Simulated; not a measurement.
# Zone-centre phonon calculation of Y (P1, 4 atoms in the cell) at several settings

```
CELL_PARAMETERS angstrom
      3.62122     0.00000     0.00000
     -1.81061     3.13607     0.00000
      0.00000     0.00000    11.65131
ATOMIC_POSITIONS crystal
  Y  0.99964 0.99953 0.99953
  Y  0.00170 0.99540 0.50001
  Y  0.33448 0.66976 0.25024
  Y  0.66417 0.33531 0.75021
```

Base: PBE, harder PAW files (source: dft). Its settings: basis.ecutwfc = 30.9 Ry; kpoints.mp_grid.grid = 9 9 3; hamiltonian.xc = pbe; hamiltonian.pseudopotentials = {kind: paw, source: dft}; scf.occupations.method = cold; scf.occupations.width = 0.0073 Ry. Starting volume 33.08 Å³ per atom.

Each line gives the change from the base single point and the result:

- phonons.method: default → dfpt: zone-centre frequencies (cm⁻¹; negative means imaginary) 0, 0, 0, 54, 54, 55, 55, 81, 82, 96, 101, 135.
- kpoints.mp_grid.grid: 9 9 3 → 6 6 2; phonons.method: default → dfpt: zone-centre frequencies (cm⁻¹; negative means imaginary) 0, 0, 0, 52, 52, 54, 55, 80, 80, 105, 106, 134.

The starting cell was generated: these elements placed on a structure prototype, without a prior relaxation; it need not be a known phase or ordering of this composition. Its atoms were displaced at random from the sites of space group no. 194.

The frequencies belong to this unrelaxed cell. As a metal, it has no LO-TO splitting.

Left out of this page: 1 run of the series outside the window shown, repeating another row's setting, or not comparable.

Keys are those of the program.
